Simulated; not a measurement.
## PBE against r2SCAN: Li, Li interstitial (started 1.76 Å from the nearest host atom)

The reference is a 12-atom supercell of Li in the bcc (W type) structure (space group Im-3m, No. 229; a = 3.435 Å) at its relaxed geometry.

(Cell as relaxed with PBE.)

Levels (PAW, earlier PAW set): PBE (420 eV, spin-orbit coupling left out); r2SCAN (500 eV, spin-orbit coupling left out).

Each level relaxes its own structure.

It is then changed as follows: a neutral Li interstitial (started 1.74 Å from the nearest host atom), atoms relaxed at fixed cell, starting from a slightly rattled geometry.

| quantity | PBE | r2SCAN |
|---|---|---|
| final site of the added atom | 10 Li at 2.47–3.40 Å | (withheld) |
| pressure | 1.4 GPa | (withheld) |
| largest displacement of a host atom from its site in the perfect cell | 1.02 Å | (withheld) |

Problem. What does r2SCAN give?

Solution. 
- final site of the added atom, r2SCAN: 10 Li at 2.50–3.44 Å
- pressure, r2SCAN: 1.3 GPa
- largest displacement of a host atom from its site in the perfect cell, r2SCAN: 1.02 Å

They disagree on the final site of the added atom; the two agree on the largest displacement of a host atom from its site in the perfect cell. Neither level is exact; r2SCAN is the comparison here, not a measurement.

The cell is small, so the values are those of an ordered compound at a high defect concentration; dilute-limit values will differ.
